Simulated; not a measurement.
# YN: uniaxial strain ε_yy = −5.35 %

The parent structure is YN in the rock salt structure (space group Fm-3m, No. 225; a = 4.9058 Å). Axes: x, y, z lie along the cube axes.

Now apply this change: uniaxial strain ε_yy = −5.35 %, all other strain components held at zero, atoms relaxed at fixed cell.

All numbers come from PBE/PAW, no spin-orbit coupling. Settings: 12×12×12 k-points, 0.05 eV Fermi–Dirac smearing.

| quantity | base | changed | shift |
|---|---|---|---|
| volume per atom | 14.76 Å³ | 13.97 Å³ | -0.79 Å³ |
| space group | Fm-3m (No. 225) | I4/mmm (No. 139) | – |
| shortest interatomic distance | 4.635 bohr | 4.387 bohr | -0.248 bohr |
| energy relative to the base (free energy F) | 0 meV/atom | +52 meV/atom | +52 meV/atom |
| pressure (mean of the normal stresses, compression positive) | 0.0 GPa | 11.1 GPa | +11.1 GPa |
| band gap | 0.21 eV | zero | – |
| stress (xx, yy, zz, yz, xz, xy; compression positive) (rough) | – | (4.9, 23.5, 4.9, 0.0, 0.0, 0.0) GPa | – |

Cost of the whole job for the changed cell (relaxation, final SCF and bands): roughly 8 core-seconds.

A case with no gap was solved on a k-mesh chosen for an insulator, which is coarse for it. Without a gap, meshes like the base's 12×12×12 leave anisotropic stresses uncertain by several tenths of a GPa, and small strain energies with them. Stability against distortions was not tested. The base started in P3_121 and relaxed to Fm-3m at this level. The final runs are not spin-polarised. A zero or small gap of YN can be the functional's error rather than a property of the material.
